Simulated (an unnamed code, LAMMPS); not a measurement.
## Crystalline Si sphere of radius 1.2 nm in amorphous Si, 1728 atoms

Cell 32.82 × 32.82 × 32.82 Å, Si1728, 1728 atoms. Prepared with modified Tersoff potential of Kumagai et al. (Si.tersoff.mod) (LAMMPS): the sphere held while the rest melts and cools at 10 K/ps, then all annealed 20 ps at 900 K and minimised. 

That structure was relaxed on with PBE, support functions at accuracy medium on the grid of 420 eV (unnamed code). Basis: localised support functions (accuracy medium) on a full density matrix. k-points: zone centre alone; occupations: Fermi-Dirac, 0.030 eV; spin polarisation not allowed. Spin-orbit coupling is left out.

Geometry partly relaxed: the largest remaining force component is 0.573 eV/Å.

What does DFT change in the classical structure?

The energy falls by 12.8 meV an atom over 12 steps; atoms move by 0.165 Å root mean square, 1.14 Å at most.
| quantity | classical minimum | after DFT steps |
|---|---|---|
| 3-fold atoms (%) | 0.0 | 0.8 |
| 4-fold atoms (%) | 91.4 | 95.3 |
| 5-fold atoms (%) | 8.4 | 4.0 |
| 6-fold atoms (%) | 0.1 | 0.0 |
| spread of bond angles (°) | 12.0 | 10.6 |
| energy over the crystal(s), each by its own level (eV/atom) | 0.150 | 0.142 |
